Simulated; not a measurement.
A periodic model of alpha cristobalite, O vacancy: The frame is taken from a snapshot of dynamics held at 550 K (mean kinetic temperature of the stretch 548 K), run with the CHGNet potential and a short-range wall. The name is that of the starting crystal, which the dynamics can distort; the cell is held at a set size, which can lie a per cent or two off the relaxed lattice, and any defect was built in by hand and is neutral. The stretch lasted under a few ps.

```
CELL_PARAMETERS angstrom
     10.20103     0.00000     0.00000
      0.00000    15.30155     0.00000
      0.00000     0.00000    14.24639
ATOMIC_POSITIONS crystal
  Si 0.40681 0.06311 0.38255
  Si 0.11807 0.26860 0.13862
  Si 0.35970 0.23090 0.26041
  Si 0.13140 0.09639 0.01571
  O  0.29540 0.09451 0.45754
  O  0.39554 0.13033 0.28913
  O  0.21567 0.22678 0.21509
  O  0.35796 0.30980 0.34200
  O  0.16265 0.02548 0.09686
  O  0.03321 0.09039 0.42269
  O  0.12268 0.19379 0.06267
  O  0.46741 0.26700 0.18073
  Si 0.37244 0.09730 0.87021
  Si 0.13877 0.22432 0.60792
  Si 0.37422 0.26788 0.74501
  Si 0.13980 0.08686 0.50362
  O  0.24977 0.10987 0.93755
  O  0.40643 0.19139 0.82597
  O  0.27501 0.21801 0.67627
  O  0.31387 0.36178 0.77801
  O  0.13061 0.98865 0.54505
  O  0.99350 0.06571 0.97194
  O  0.52049 0.29049 0.70158
  Si 0.39646 0.40710 0.37988
  Si 0.11828 0.59764 0.12061
  Si 0.35892 0.57484 0.25921
  Si 0.13620 0.42734 0.02009
  O  0.28908 0.43472 0.45389
  O  0.39663 0.47582 0.29489
  O  0.21679 0.56593 0.20311
  O  0.35281 0.64880 0.33794
  O  0.16328 0.36947 0.11983
  O  0.02565 0.40130 0.39713
  O  0.15368 0.52856 0.03595
  O  0.46484 0.59644 0.17477
  Si 0.35103 0.43132 0.86818
  Si 0.10066 0.56906 0.61118
  Si 0.34900 0.59553 0.74721
  Si 0.13427 0.40569 0.48104
  O  0.23629 0.40819 0.93476
  O  0.34429 0.53531 0.83936
  O  0.21667 0.57369 0.68305
  O  0.36622 0.69987 0.78806
  O  0.14722 0.30923 0.53804
  O  0.99468 0.39737 0.97479
  O  0.07568 0.48265 0.55343
  O  0.48567 0.57526 0.68697
  Si 0.36705 0.74912 0.39237
  Si 0.12464 0.92610 0.13823
  Si 0.37299 0.90103 0.25662
  Si 0.15981 0.77135 0.99900
  O  0.21815 0.77731 0.42477
  O  0.42146 0.81419 0.30864
  O  0.22075 0.89041 0.22312
  O  0.39382 0.97037 0.33897
  O  0.15915 0.69499 0.08423
  O  0.96227 0.74090 0.44397
  O  0.14732 0.86581 0.04682
  O  0.46000 0.91546 0.16935
  Si 0.41130 0.77227 0.86477
  Si 0.09924 0.91286 0.62138
  Si 0.35483 0.93447 0.73962
  Si 0.10126 0.74269 0.49929
  O  0.31660 0.77293 0.95951
  O  0.39802 0.86807 0.81684
  O  0.20146 0.93205 0.70816
  O  0.34392 0.03406 0.78376
  O  0.13986 0.64829 0.54150
  O  0.05440 0.76078 0.91803
  O  0.11218 0.81651 0.58352
  O  0.44585 0.92249 0.65204
  Si 0.88673 0.08406 0.37912
  Si 0.59323 0.24552 0.11447
  Si 0.84208 0.24409 0.24168
  Si 0.62051 0.08175 0.98890
  O  0.79152 0.09026 0.46703
  O  0.87620 0.16053 0.30324
  O  0.71426 0.21842 0.17834
  O  0.80652 0.31571 0.32152
  O  0.65410 0.00240 0.06732
  O  0.54488 0.06545 0.42715
  O  0.55675 0.15856 0.05404
  O  0.96643 0.27150 0.18161
  Si 0.89394 0.07413 0.88165
  Si 0.63578 0.26809 0.63048
  Si 0.90583 0.23762 0.75013
  Si 0.64652 0.09106 0.50899
  O  0.75077 0.10891 0.92947
  O  0.93163 0.14280 0.80834
  O  0.76039 0.24584 0.70151
  O  0.90399 0.30852 0.83920
  O  0.62849 0.02058 0.58689
  O  0.49307 0.04913 0.92630
  O  0.61757 0.18944 0.55655
  O  0.01688 0.24893 0.67483
  Si 0.88212 0.40353 0.35542
  Si 0.60069 0.58499 0.12580
  Si 0.86094 0.57152 0.23253
  Si 0.62413 0.41687 0.98853
  O  0.78671 0.44736 0.43553
  O  0.87440 0.46599 0.26506
  O  0.70741 0.59047 0.20593
  O  0.87986 0.64259 0.31229
  O  0.64176 0.32727 0.04499
  O  0.53518 0.41535 0.42825
  O  0.60782 0.49321 0.06519
  O  0.96401 0.59087 0.15068
  Si 0.89983 0.40345 0.88969
  Si 0.62868 0.59131 0.64154
  Si 0.88642 0.56534 0.76609
  Si 0.65866 0.43687 0.49858
  O  0.75559 0.43146 0.92553
  O  0.93563 0.47297 0.81180
  O  0.72761 0.57272 0.73110
  O  0.89853 0.64336 0.84344
  O  0.67061 0.36057 0.57783
  O  0.48664 0.40980 0.93004
  O  0.63947 0.52760 0.55329
  O  0.97628 0.59148 0.68036
  Si 0.84944 0.73410 0.36122
  Si 0.62313 0.91344 0.12822
  Si 0.85295 0.91271 0.24998
  Si 0.66003 0.75292 0.98867
  O  0.70846 0.72422 0.41542
  O  0.87347 0.81364 0.28946
  O  0.70705 0.91304 0.22068
  O  0.87557 0.98280 0.33124
  O  0.63059 0.66244 0.04783
  O  0.46514 0.73694 0.47878
  O  0.64308 0.82086 0.07769
  O  0.96689 0.92909 0.16715
  Si 0.90836 0.74120 0.87143
  Si 0.60140 0.92052 0.62255
  Si 0.84289 0.90379 0.74593
  Si 0.61770 0.75242 0.50401
  O  0.81213 0.76538 0.95381
  O  0.87121 0.80709 0.78568
  O  0.69450 0.90071 0.70718
  O  0.86378 0.98094 0.82581
  O  0.64824 0.69088 0.59413
  O  0.56404 0.76513 0.89545
  O  0.63364 0.85141 0.53509
  O  0.94811 0.92541 0.65686
```

These are PBE, scalar-relativistic without spin-orbit coupling (plane waves to 420 eV, PAW) values and carry that method's errors. Sampling: the zone centre alone; Fermi-Dirac width 0.01 eV; collinear spin, started from moments on atoms next to the defect (it ended at a net 0.0 μB; no other start was tried, so the spin state can be metastable).

**Question.** What static pressure (without the ions' kinetic part) does the frame have on this sampling and cutoff?

**Answer.** 0.64 GPa

**Question.** Which atoms bear the largest forces, and how large is the r.m.s. force component?

**Answer.** O59 (5.14 eV/Å along [0.74, 0.15, -0.65]), O89 (4.64 eV/Å along [0.20, 0.69, -0.70]), O42 (4.43 eV/Å along [0.82, -0.02, 0.57]), Si121 (4.21 eV/Å along [-0.93, 0.29, -0.25]), Si1 (4.21 eV/Å along [-0.67, 0.65, -0.35]), O28 (4.17 eV/Å along [-0.91, 0.03, 0.41]), Si84 (4.15 eV/Å along [-0.63, -0.54, 0.56]), Si62 (3.99 eV/Å along [-0.70, 0.67, 0.24]). The r.m.s. component is 1.21 eV/Å.
